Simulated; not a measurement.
A structure of (PbSe)8/(PbTe)4 rock salt (110) superlattice on PbSe off equilibrium:

```yaml
crystal:
  lattice:
    - [4.39734, 0.00000, 0.00000]
    - [0.00000, 6.21457, 0.00000]
    - [0.00000, 0.00000, 27.22668]
  atoms:
    - { symbol: Pb, position: [0.00000, 0.00000, 0.00000] }
    - { symbol: Se, position: [0.00000, 0.50000, 0.00000] }
    - { symbol: Pb, position: [0.50000, 0.50000, 0.08075] }
    - { symbol: Se, position: [0.50000, 0.00000, 0.08075] }
    - { symbol: Pb, position: [0.00000, 0.00000, 0.16151] }
    - { symbol: Se, position: [0.00000, 0.50000, 0.16151] }
    - { symbol: Pb, position: [0.50000, 0.50000, 0.24226] }
    - { symbol: Se, position: [0.50000, 0.00000, 0.24226] }
    - { symbol: Pb, position: [0.00000, 0.00000, 0.32302] }
    - { symbol: Se, position: [0.00000, 0.50000, 0.32302] }
    - { symbol: Pb, position: [0.50000, 0.50000, 0.40377] }
    - { symbol: Se, position: [0.50000, 0.00000, 0.40377] }
    - { symbol: Pb, position: [0.00000, 0.00000, 0.48453] }
    - { symbol: Se, position: [0.00000, 0.50000, 0.48453] }
    - { symbol: Pb, position: [0.50000, 0.50000, 0.56528] }
    - { symbol: Se, position: [0.50000, 0.00000, 0.56528] }
    - { symbol: Pb, position: [0.00000, 0.00000, 0.64990] }
    - { symbol: Te, position: [0.00000, 0.50000, 0.64990] }
    - { symbol: Pb, position: [0.50000, 0.50000, 0.73839] }
    - { symbol: Te, position: [0.50000, 0.00000, 0.73839] }
    - { symbol: Pb, position: [0.00000, 0.00000, 0.82689] }
    - { symbol: Te, position: [0.00000, 0.50000, 0.82689] }
    - { symbol: Pb, position: [0.50000, 0.50000, 0.91538] }
    - { symbol: Te, position: [0.50000, 0.00000, 0.91538] }
```

Level of theory: PBE (plane waves to 420 eV, PAW). No spin–orbit coupling. Its k-point mesh 7×5×1, Fermi–Dirac width 0.01 eV.

Task: What forces act on the atoms (eV/Å, in the order given), and what is the pressure?

Result: 
| atom | Fx | Fy | Fz |
|---|---|---|---|
| Pb1 | 0.000 | 0.000 | 0.333 |
| Se2 | 0.000 | 0.000 | -0.205 |
| Pb3 | 0.000 | 0.000 | -0.039 |
| Se4 | 0.000 | 0.000 | -0.005 |
| Pb5 | 0.000 | 0.000 | -0.006 |
| Se6 | 0.000 | 0.000 | 0.001 |
| Pb7 | 0.000 | 0.000 | -0.002 |
| Se8 | 0.000 | 0.000 | -0.003 |
| Pb9 | 0.000 | 0.000 | 0.002 |
| Se10 | 0.000 | 0.000 | 0.003 |
| Pb11 | 0.000 | 0.000 | 0.006 |
| Se12 | 0.000 | 0.000 | -0.001 |
| Pb13 | 0.000 | 0.000 | 0.039 |
| Se14 | 0.000 | 0.000 | 0.005 |
| Pb15 | 0.000 | 0.000 | -0.333 |
| Se16 | 0.000 | 0.000 | 0.205 |
| Pb17 | 0.000 | 0.000 | -0.257 |
| Te18 | 0.000 | 0.000 | 0.262 |
| Pb19 | 0.000 | 0.000 | 0.018 |
| Te20 | 0.000 | 0.000 | -0.004 |
| Pb21 | 0.000 | 0.000 | -0.018 |
| Te22 | 0.000 | 0.000 | 0.004 |
| Pb23 | 0.000 | 0.000 | 0.257 |
| Te24 | 0.000 | 0.000 | -0.262 |

Pressure: 1.30 GPa.
